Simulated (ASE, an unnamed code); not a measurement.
MgF2 (rutile type), cell Mg32F64, with the crystal as the starting point [in the CHGNet run: it stayed crystalline; mean temperature 294 K (target 300 K); density 3.00 g/cm³, volume +6 % from the start crystal's], 300 K. 6 frames were taken from MD with ASE with the machine-learned potential CHGNet 0.3.0 and computed both with PBE in the unnamed code and with the machine-learned potential CHGNet 0.3.0.

```
Quantity                                          Result
-----------------  -------------------------------------
plane-wave cutoff                                 420 eV
k-points                                          Γ only
Fermi-Dirac width                               0.026 eV
spin               not polarised; no spin-orbit coupling
```

The cell was prepared with CHGNet: settle: 800 steps of 1.5 fs, 300 K, Langevin with a Berendsen-type barostat every 10 steps; hold: 300 steps, 300 K, NVT (Langevin) at the mean cell. A crystal that survives a few picoseconds in a small periodic cell needn't be the stable phase at this temperature. On the run's last frame a denser k-mesh moved the forces by 0.001 eV/Å rms, the static pressure by -0.01 GPa and the free energy by -0.4 meV/atom, which is about how far such values are converged in k-points (this says nothing of the cutoff).

**Question.** Is the potential accurate for this state? Give its errors.

**Answer.** 
```
Quantity                                                 Value
--------------------------------------  ----------------------
rms force component in DFT                           0.49 eV/Å
rms force difference, CHGNet less DFT               0.063 eV/Å
relative force difference                                 13 %
slope of CHGNet against DFT forces                        0.89
rms difference of relative energies               0.6 meV/atom
spread of DFT energies over the frames            4.6 meV/atom
static pressure, CHGNet less DFT                     -0.41 GPa
force difference by element             F 0.055, Mg 0.076 eV/Å
```
Forces are off by 13 % of their rms size. The potential was trained on another code's PBE and PBE+U relaxation paths of database crystals (MPtrj), so part of the difference may be that of settings. The k-mesh is not the cause: a denser one moves the DFT forces of one frame by only 0.001 eV/Å rms and its pressure by -0.01 GPa.
